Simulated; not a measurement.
A structure of (Zr,Sn)O2 alloy cell SnZrO4 (polar orthorhombic (Pca2_1) start) off equilibrium:

```xyz
24
Lattice="5.8343 0.0000 0.0000 0.0000 9.8419 0.0000 0.0000 0.0000 5.3231" Properties=species:S:1:pos:R:3 pbc="T T T"
Zr     3.3538     3.7147     1.6064
Sn     3.4270     8.5759     1.5309
Zr     5.3976     3.7147     4.2679
Sn     5.3245     8.5759     4.1924
Zr     2.4804     1.2062     4.2679
Sn     2.4073     6.1870     4.1924
Zr     0.4367     1.2062     1.6064
Sn     0.5098     6.1870     1.5309
O      5.0405     4.8271     0.6953
O      5.0053     9.6829     0.6304
O      3.7109     4.8271     3.3569
O      3.7462     9.6829     3.2920
O      0.7938     0.0939     3.3569
O      0.8290     5.0800     3.2920
O      2.1233     0.0939     0.6953
O      2.0881     5.0800     0.6304
O      2.0896     2.3277     2.4995
O      2.0761     7.3000     2.4488
O      0.8276     2.3277    -0.1621
O      0.8410     7.3000    -0.2128
O      3.7447     2.5932    -0.1621
O      3.7582     7.4629    -0.2128
O      5.0067     2.5932     2.4995
O      4.9933     7.4629     2.4488
```

The numbers are results of PBE (plane waves to 420 eV, PAW), not measurements. Scalar-relativistic, without spin–orbit coupling. Its k-point mesh 4×2×4, Fermi–Dirac width 0.01 eV.

**Question.** What forces act on the atoms (eV/Å, in the order given), and what is the pressure?

**Answer.** 
```tsv
atom	Fx	Fy	Fz
Zr1	0.000	0.071	-0.048
Sn2	-0.217	-0.009	0.057
Zr3	0.000	0.071	-0.048
Sn4	0.217	-0.009	0.057
Zr5	0.000	-0.071	-0.048
Sn6	0.217	0.009	0.057
Zr7	0.000	-0.071	-0.048
Sn8	-0.217	0.009	0.057
O9	-0.132	-0.245	-0.122
O10	0.189	0.209	0.010
O11	0.132	-0.245	-0.122
O12	-0.189	0.209	0.010
O13	0.132	0.245	-0.122
O14	-0.189	-0.209	0.010
O15	-0.132	0.245	-0.122
O16	0.189	-0.209	0.010
O17	0.046	-0.119	0.098
O18	0.102	0.082	0.005
O19	-0.046	-0.119	0.098
O20	-0.102	0.082	0.005
O21	-0.046	0.119	0.098
O22	-0.102	-0.082	0.005
O23	0.046	0.119	0.098
O24	0.102	-0.082	0.005
```

Pressure: -2.52 GPa.
